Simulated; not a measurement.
Abridged output:

```
Pseudopotential: S, paw, valence charge 6
Pseudopotential: W, paw, valence charge 14
Crystal: 6 atoms, lattice volume = 110.060 Å³
Basis set: ecut = 500 eV, 2777 PW (Γ), exchange–correlation on 96×96×384 points (64 copies of the dense FFT grid, shifted against one another)
Bands: 32, of which v1, the nominal top of the filled ones, is band 26 counted from 1 (25 counted from 0)
Symmetry: 24 space group operations
k-points: 38 of 432
Functional: x = r2scan, c = r2scan + rvv10(b = 11.95, C = 0.0093); τ floored in thin density (d = 2e-4 eV/Å³)
SCF iter   1: F=—  HF=-24415.317837 eV  |F-HF|=—  |Δ(HF+E_count)|=         —  Δρ=7.93e-3  dr2=4.88e-2  dr2_τ=1.63e-1  ethr=1.77e-3  ⟨swp⟩=6.2  Hψ=5732  notcnv=0
SCF iter   2: F=—  HF=-24415.453856 eV  |F-HF|=—  |Δ(HF+E_count)|=   1.36e-1  Δρ=4.54e-3  dr2=1.57e-2  dr2_τ=2.11e-3  ethr=9.39e-5  ⟨swp⟩=2.0  Hψ=2404  notcnv=0  defer=28
SCF 1 converged in 8 iterations: F = -24415.460617 eV  dr2 = 1.90e-10
SCF converged after 8 iterations
Free energy (F): -24415.460617 eV
Internal energy: -24415.460617 eV  (E = F + TS)
E sigma→0 (E₀):  -24415.460617 eV
Entropy (-TS):   -0.000000 eV (-0.000 meV/atom)
Fermi energy:    11.581139 eV
--- Forces (eV/Å), atoms counted from 1 ---
  atom   1  S     -0.00000000     0.00000000    -0.00001619
  atom   2  W     -0.00000000    -0.00000000     0.00000000
  atom   3  S     -0.00000000     0.00000000     0.00001619
  atom   4  S      0.00000000    -0.00000000    -0.00001619
  atom   5  W      0.00000000     0.00000000     0.00000000
  atom   6  S      0.00000000    -0.00000000     0.00001619
--- Stress (GPa, compression-positive) ---
       -0.007855       0.000000       0.000000
        0.000000      -0.007855       0.000000
        0.000000       0.000000       0.000470
  P = ⅓ Tr σ = -0.0051 GPa (-0.051 kbar)
```

Problem. What was computed, and what are the main results?

Solution. WS2, 6 atoms in the cell, with r2SCAN+rVV10 (plane waves to 500 eV, PAW, no SOC). The last SCF converged to F = -24415.460617 eV, or -4069.2434 eV per atom, at a pressure of -0.01 GPa. The total energy compares only with runs of the same code, potentials and settings.

With W present, leaving out spin-orbit coupling can change the band edges. Whether these cells are dynamically stable was not tested. The cell was made from WS$_{2}$ in the 2H-MoS2 type structure (space group P6_3/mmc, No. 194; layered, stacked along the Cartesian z axis) by this change: the layers are restacked (two layers a cell, second turned by 180° and shifted by a/√3 the other way, start P6_3/mmc; a/√3 is a third of the long diagonal of a hexagonal layer's cell, and shifts in brackets are in units of the in-plane vectors) and relaxed.
